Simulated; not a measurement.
The starting structures come from a database of crystals and need not be the phases stable at ambient conditions.

The decay constant κ of evanescent states in the gap governs leakage through a thin film.

```xyz
3
Lattice="3.2780 0.0000 0.0000 0.0000 7.0604 0.0000 1.6390 0.0000 2.8388" Properties=species:S:1:pos:R:3 pbc="T T T"
W      0.0000     0.0000     0.0000
Se     1.6390     5.3743     0.9463
Se     1.6390     1.6861     0.9463
```

Space group of this cell: P-6m2. The cell was relaxed by PBE-D3(BJ); by r2SCAN its mean pressure is 1.2 GPa.

Transport runs along the normal of the first two printed cell vectors, the (100) plane of the conventional cell.

The gap is the functional's own, uncorrected, and κ follows it; spin-orbit coupling is left out. Mid-gap values are interpolated between the computed energies.

Task: Compute, with r2SCAN run with an electronic-structure code, the band gap and the smallest decay constant κ at mid-gap.

Result: Gap 1.47 eV on a 10×4×10 mesh; κ = 0.191 1/Å, the smallest on a 10×4 mesh of in-plane wavevectors, at (0.300, 0.500) of the in-plane reciprocal vectors. This mesh skips the projection of K at 1/3, near which the valence band has its top, so a finer one may give a smaller gap and a smaller κ. At the zone centre, at the nearest computed energy, the slowest state has κ = 0.28 1/Å.
